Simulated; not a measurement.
## A computed series for hypothetical P6_3/mmc SnSe2: pressure series

Consider SnSe₂ in the 2H-MoS2 type structure (space group P6_3/mmc, No. 194; a = 3.8332 Å, c = 11.5051 Å; a hypothetical phase, not in the database extracts checked; layers stacked along the Cartesian z axis, but closed up on relaxation to Se–Se contacts of 3.17 Å between them, so no longer a van der Waals crystal; metallic in this calculation).

Cell and atoms are relaxed at each pressure.

The values are results of DFT with PBE-D3(BJ), PAW potentials and a 420 eV plane-wave cutoff, no spin-orbit coupling, earlier PAW set, not measurements.

| pressure (GPa) | volume per atom (Å³/atom) |
|---|---|
| -1 | 24.880 |
| 0 | 24.400 |
| 0.3 | 24.270 |
| 0.7 | 24.098 |
| 1.5 | 23.778 |
| 3 | 23.238 |
| 5 | ? |
| 7.5 | 21.943 |
| 10 | 21.363 |

Question: Fit the third-order Birch–Murnaghan form P(V) = (3B₀/2)[(V₀/V)^(7/3) − (V₀/V)^(5/3)]·[1 + (3/4)(B₀′ − 4)((V₀/V)^(2/3) − 1)] (squares taken in P) to the rows shown and predict the withheld row.

Answer: Least squares on the printed values gives V₀ = 24.402 Å³/atom, B₀ = 54.5 GPa, B₀′ = 4.8; this predicts 22.610 Å³/atom, and the run gives 22.614 Å³/atom, 0.004 higher.

Load acts through the strain it causes; cell and atoms are relaxed under it. No phonon test of stability was made. No other phases were tried under pressure. All final runs are without spin polarisation.
